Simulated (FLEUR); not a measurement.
**Short convergence ladders for TiAl (P4mm, 2 atoms in the cell)**

```
TiAl
1.0
    2.84415     0.00000     0.00000
    0.00000     2.84415     0.00000
    0.00000     0.00000     4.09035
Ti Al
1 1
Direct
  0.00000   0.00000   0.01222
  0.50000   0.50000   0.50000
```

Base method: PBE, all-electron FLAPW (FLEUR), scalar-relativistic valence in FLEUR.

Base settings: Kmax = 4.1 1/bohr; GmaxXC = 16.4 1/bohr; xcFunctional = pbe; jspins = 1; l_soc = F; mode = hist; fermiSmearingEnergy = 0.00367493 Htr; mesh (inpgen div1-3) = 5 5 4; inpgen gamma flag = true; Gmax = 16.4 1/bohr.

**Shifted k-point meshes**

In this ladder: kpt_gamma = false.

Only quantities that move along the ladder and can be compared are tabulated.

| kpt_div | free energy less the last step's (meV/atom) | largest difference of a force vector from the last step's (eV/Å) |
|---|---|---|
| 2 2 2 | 805.68 | 0.173 |
| 6 6 4 | -4.60 | 0.005 |
| 8 8 6 | -1.21 | 0.001 |
| 20 20 14 | 0.09 | 0.001 |
| 34 34 24 | 0.00 | 0.000 |

Coarsest kpt_div that holds the free energy within 0.5 meV/atom of the last step, with all finer ones: 20 20 14; the step before is off by 1.2 meV/atom.

Coarsest kpt_div that holds the forces within 0.01 eV/Å of the last step, with all finer ones: 6 6 4; the step before is off by 0.17 eV/Å.

**The k-point mesh at a smearing width of 0.3 eV**

In this ladder: fermiSmearingEnergy = 0.0110248 Htr. Moved along: kpt_gamma.

Only quantities that move along the ladder and can be compared are tabulated.

| kpt_div | free energy less the last step's (meV/atom) | largest difference of a force vector from the last step's (eV/Å) |
|---|---|---|
| 4 4 3 | 47.58 | 0.010 |
| 6 6 4 | -4.38 | 0.003 |
| 9 9 6 | 0.30 | 0.000 |
| 13 13 9 | 0.03 | 0.000 |
| 15 15 11 | 0.00 | 0.000 |

Coarsest kpt_div that holds the free energy within 1 meV/atom of the last step, with all finer ones: 9 9 6; the step before is off by 4.4 meV/atom.

Coarsest kpt_div that holds the forces within 0.005 eV/Å of the last step, with all finer ones: 6 6 4; the step before is off by 0.010 eV/Å.

**The mesh under tetrahedron occupations**

In this ladder: mode = tetra; fermiSmearingEnergy = 0.0001 Htr.

Only quantities that move along the ladder and can be compared are tabulated.

```csv
kpt_div,free energy less the last step's (meV/atom),largest difference of a force vector from the last step's (eV/Å)
5 5 4,67.28,0.076
6 6 4,40.24,0.029
7 7 5,24.01,0.016
11 11 8,9.85,0.003
14 14 10,5.89,0.003
22 22 15,0.00,0.000
```

Coarsest kpt_div that holds the forces within 0.02 eV/Å of the last step, with all finer ones: 7 7 5; the step before is off by 0.029 eV/Å.

Coarsest kpt_div that holds the free energy within 5 meV/atom: not settled: the last two steps still differ by 5.9 meV/atom, over half the tolerance, so the ladder does not show it.

On the base run: the starting cell has typed, rounded lattice constants, without a prior relaxation at this level. Its lattice was rescaled by up to half a per cent. One atom was moved a little off its site on purpose. Spin polarisation is off. Values depend on the basis (sphere radii, cutoffs, local orbitals), which need not be converged.
